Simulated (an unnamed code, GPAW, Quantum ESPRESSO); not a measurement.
**Code comparison for LuZn₂ (P1, 6 atoms in the cell)**

Self-consistent single point, at a second geometry (atoms moved at random). First geometry:

```yaml
crystal:
  lattice:
    - [-2.18156, 3.39958, 3.73316]
    - [2.18156, -3.39958, 3.73316]
    - [2.18156, 3.39958, -3.73316]
  atoms:
    - { symbol: Lu, position: [0.77729, 0.52729, 0.25000] }
    - { symbol: Lu, position: [0.22271, 0.47271, 0.75000] }
    - { symbol: Zn, position: [0.20644, 0.16602, 0.04042] }
    - { symbol: Zn, position: [0.79356, 0.83398, 0.95958] }
    - { symbol: Zn, position: [0.62560, 0.16602, 0.45958] }
    - { symbol: Zn, position: [0.37440, 0.83398, 0.54042] }
```

Second geometry:
```
LuZn2
1.0
   -2.18156     3.39958     3.73316
    2.18156    -3.39958     3.73316
    2.18156     3.39958    -3.73316
Lu Zn
2 4
Direct
  0.77397   0.54526   0.26338
  0.23131   0.45566   0.73095
  0.20643   0.16009   0.01688
  0.79358   0.83081   0.97098
  0.62492   0.16687   0.46913
  0.36979   0.84131   0.54868
```

Shared settings, as the unnamed code writes them: kpoints.mp_grid.grid = 4 4 4; scf.occupations.method = fermi_dirac; scf.occupations.width = 0.01 Ry. Potentials and cutoffs stand in the table.

```tsv
code	model	ΔF from the first geometry (meV/atom)	pressure (GPa)	largest force (eV/Å)	cutoff
GPAW	LDA (Perdew-Wang 92), GPAW PAW datasets LDA (gpaw-data 1.0.1)	15.8	-4.66	0.777	800 eV
unnamed code	LDA (PW92), PAW files made with PBE	15.9	-4.64	0.790	default
Quantum ESPRESSO	LDA (PZ), PSlibrary PAW (LDA) pseudopotentials	15.6	-6.24	0.788	50 Ry
```

Size of the force on each atom (eV/Å): Sizes of forces hide their directions.

```tsv
code	Lu1	Lu2	Zn3	Zn4	Zn5	Zn6
GPAW	0.352	0.474	0.777	0.399	0.323	0.581
unnamed code	0.353	0.469	0.790	0.404	0.322	0.592
Quantum ESPRESSO	0.348	0.449	0.788	0.396	0.309	0.595
```

On the unnamed code's run: spin-orbit coupling is off.

The spread over the programs that give each value: ΔF from the first geometry within 0.3 meV/atom; pressure within 1.60 GPa; largest force within 0.013 eV/Å.

The unnamed code's pressure is given at a fixed set of plane waves, as the other plane-wave codes print theirs; with its correction for the finite basis it is -4.59 GPa. The same LDA comes in different parametrisations, which differ slightly. In the pressure, Quantum ESPRESSO (by 1.58) lies more than 1 GPa from the median of the plane-wave programs. Its Lu potential keeps the 4f shell frozen in the core (70 electrons in the cell), while GPAW's treats it as valence (98 electrons), so the rows compare different potentials and not only different codes.

The shared mesh is coarse (it stands for a supercell whose shortest vector is 17 Å), so the values are not converged in it.

The starting cell comes from a database of computed structures (which also holds hypothetical and non-ambient phases and stackings), without a prior relaxation at this level. Its lattice was rescaled by a random factor within 2.5 % of one. For this run, on top of that: atoms moved at random.

Keys are those of the unnamed code.
